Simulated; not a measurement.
```
CELL_PARAMETERS angstrom
      6.35655     0.00000     0.00000
      0.00000     5.79656     0.00000
      0.00000     0.00000    16.02305
ATOMIC_POSITIONS crystal
  Zn 0.99053 0.00381 0.99924
  O  0.97618 0.36323 0.00194
  Zn 0.67614 0.50381 0.99924
  O  0.69049 0.86323 0.00194
  Zn 0.49674 0.99278 0.09356
  O  0.48467 0.36280 0.09160
  Zn 0.16992 0.49278 0.09356
  O  0.18200 0.86280 0.09160
  Zn 0.99655 0.98996 0.18713
  O  0.98681 0.36080 0.18792
  Zn 0.67012 0.48996 0.18713
  O  0.67985 0.86080 0.18792
  Zn 0.49597 0.98966 0.28220
  O  0.48737 0.36078 0.28220
  Zn 0.17069 0.48966 0.28220
  O  0.17929 0.86078 0.28220
  Zn 0.99655 0.98996 0.37727
  O  0.98681 0.36080 0.37648
  Zn 0.67012 0.48996 0.37727
  O  0.67985 0.86080 0.37648
  Zn 0.49674 0.99278 0.47085
  O  0.48467 0.36280 0.47281
  Zn 0.16992 0.49278 0.47085
  O  0.18200 0.86280 0.47281
  Zn 0.99053 0.00381 0.56516
  O  0.97618 0.36323 0.56246
  Zn 0.67614 0.50381 0.56516
  O  0.69049 0.86323 0.56246
  Cd 0.49586 0.01507 0.66702
  O  0.51010 0.40519 0.66567
  Cd 0.17081 0.51507 0.66702
  O  0.15656 0.90519 0.66567
  Cd 0.99460 0.01774 0.78220
  O  0.00658 0.40451 0.78220
  Cd 0.67206 0.51774 0.78220
  O  0.66008 0.90451 0.78220
  Cd 0.49586 0.01507 0.89738
  O  0.51010 0.40519 0.89874
  Cd 0.17081 0.51507 0.89738
  O  0.15656 0.90519 0.89874
```

Levels used, each named beside its values: PBE (plane waves to 420 eV, PAW); HSE06 (plane waves to 420 eV, PAW). Geometries and values that name no level are of the first. Scalar-relativistic, without spin–orbit coupling; PBE gaps are too small against experiment. Its k-point mesh 5×5×2, Fermi–Dirac width 0.01 eV. HSE06 ran on meshes of its own (3×3×1); its edges and gaps are taken over the mesh and over extra points off it, mostly where PBE has its edges.

This cell holds two materials in layers. Name them, and give its gap.

A (11-20) superlattice of 7 layers of ZnO and 3 of CdO (both in the wurtzite type), in-plane lattice that of CdO; the cell holds Zn14O20Cd6 (CdO held in this type, which need not be the stable form).
| Item | Value |
|---|---|
| strain of bulk ZnO held on this lattice, in plane and along the normal | +11.91 and +9.50 %, then -7.50 % |
| PBE gap of the superlattice over the mesh and listed points off it | under 0.05 eV, a closing that PBE's small gaps can cause |
| HSE06 gap of the superlattice over the mesh and listed points off it | 1.37 eV |
